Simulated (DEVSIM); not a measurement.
# TiN/ZrO2/p-Ge capacitor

Structure: TiN/ZrO2/p-Ge capacitor, at 300 K.

| layer (left to right) | material | thickness (nm) | Na (cm⁻³) |
|---|---|---|---|
| 1 | ZrO2 | 15.0 | - |
| 2 | Ge | 350 | 1.4e17 |

Metal gate on the left, work function 4.7 eV. Fixed charge at the semiconductor interface -8.6e10 cm⁻² (in units of +e); no interface traps.

Constants are typed, rounded textbook-type inputs, not results; the design itself was drawn at random and stands for no fabricated device. Values at 300 K.

| parameter | ZrO2 | Ge |
|---|---|---|
| gap (eV) | 5.7 | 0.664 |
| affinity (eV) | 2.6 | 4 |
| permittivity | 25 | 16 |
| Nc (cm⁻³) | - | 1.04e19 |
| Nv (cm⁻³) | - | 6e18 |

DEVSIM, 1D Poisson equation in equilibrium, Boltzmann statistics, complete ionisation; no quantum confinement or tunnelling. Metal contacts follow the ideal Schottky-Mott rule: no Fermi-level pinning, no interface dipoles.

| Item | Value |
|---|---|
| Flat-band voltage | 0.14 V |
| Threshold voltage (band bending 2φF) | 0.71 V |
| Minimum of the low-frequency capacitance | 0.194 μF/cm² |
| Capacitance of the dielectric stack | 1.48 μF/cm² |
